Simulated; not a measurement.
System: CsCl-type TlI (high-temperature phase). Method: PBE+SOC (plane waves, PAW).

Run with plane-wave cutoff 520 eV, PAW data made under PBE.

Computed at the level's own relaxed cell.

**Question.** What does this level give for the volume per atom and lattice constant a?

**Answer.** 
- volume per atom = 38.99 Å³/atom
- lattice constant a = 4.272 Å

Note: the volume lies 5 % above that of the published cell.

Static lattice: no zero-point or thermal effects.
